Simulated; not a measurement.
Results of PBEsol (PAW) for fluorite HgF2.

Numerical settings: plane-wave cutoff 520 eV, 10×10×10 k mesh, Fermi–Dirac smearing 0.01 eV, scalar-relativistic PAW data made under PBE.

Cell (relaxed at this level):

```cif
data_F8Hg4
_chemical_formula_sum 'Hg4 F8'
_space_group_name_H-M_alt 'Fm-3m'
_space_group_IT_number 225
_space_group_name_Hall '-F 4 2 3'
_cell_length_a 5.53874
_cell_length_b 5.53874
_cell_length_c 5.53874
_cell_angle_alpha 90.000
_cell_angle_beta 90.000
_cell_angle_gamma 90.000
loop_
_atom_site_label
_atom_site_type_symbol
_atom_site_symmetry_multiplicity
_atom_site_Wyckoff_symbol
_atom_site_fract_x
_atom_site_fract_y
_atom_site_fract_z
_atom_site_occupancy
Hg1 Hg 4 a 0.00000 0.00000 0.00000 1
F1 F 8 c 0.25000 0.25000 0.25000 1
```
(The calculation used a cell of 3 atoms; values per cell refer to that cell.)

### Question
Give the computed bulk modulus B0, band gap and pressure derivative B′ of the bulk modulus.

### Answer

* **bulk modulus B0**: 101 GPa
* **band gap**: 0.80 eV
* **pressure derivative B′ of the bulk modulus**: 5.1

Spin–orbit coupling is not included.

Static lattice: no zero-point or thermal effects.

Cost on a shared machine: about 16 core-seconds (a rough figure).
